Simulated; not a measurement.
**Mg2Ge: energy against volume**

Mg2Ge (antifluorite, Fm-3m, 21.483 Å³/atom at rest, cube axes along x, y and z) under an equal strain ε along all three axes. PBEsol in a plane-wave DFT program (PAW, default set), 420 eV, 13×13×13 Γ-centred mesh, Fermi-Dirac smearing 0.05 eV; ions are relaxed within the symmetry of each cell.

Here V stands for volume and E for E less E0.

| volume (Å³/atom) | E less E0 (meV/atom) | pressure (GPa) |
|---|---|---|
| 19.607 | ? | ? |
| 20.220 | 13.52 | 3.60 |
| 20.531 | 7.49 | 2.61 |
| 20.845 | 3.28 | 1.68 |
| 21.163 | 0.81 | 0.81 |
| 21.483 | 0.00 | 0.00 |
| 21.807 | 0.77 | -0.76 |
| 22.134 | 3.06 | -1.47 |
| 22.464 | 6.78 | -2.14 |
| 22.798 | 11.88 | -2.76 |

Using the third-order Birch-Murnaghan form, a cubic in V^(-2/3), estimate the missing E at V = 19.607 from the other rows, showing the fit.

With u = V^(-2/3) - 0.129, the rows have u = 0.005735, 0.004371, 0.003028, 0.001702, 0.000401, -0.000884, -0.002149, -0.003395, -0.004624. Least squares gives E = 0.074 - 373.9·u + 472525·u² + 261503·u³. Residuals (row less fit): 0.000, 0.001, -0.002, 0.002, 0.000, -0.004, 0.003, 0.001, 0.000; standard error 0.002 (degrees of freedom: 5). Its minimum lies at u = 0.000396, so V0 = (0.129396)^(-3/2) = 21.48. There d²E/du² = 945700 and d³E/du³ = 1569000, so B0 = (4/9) × 21.48^(-7/3) × 945700 × 0.160218 = 52.5 GPa (the last factor turns the table's units into GPa). At the withheld row, u = 0.008528, so E = 0.074 - 373.9 × 0.008528 + 472525 × 0.008528² + 261503 × 0.008528³ = 31.413 meV/atom. The calculation gives 31.39 meV/atom, 0.023 meV/atom below the prediction (0.1 % of the range of E in the table). The row lies outside the fitted rows, so this is an extrapolation. The fitted rows scatter only by rounding.

This level leaves no gap over 0.05 eV at linear strains of -3.00 %, -2.00 % and -1.50 %, where the mesh may be coarse. Other structures, which can take over under pressure, weren't tried. Rows are the converged runs of the series near zero and its far end; series whose fitted rows scatter by over a few per cent of the range, as at a crossing or softening among them, aren't shown in this form.
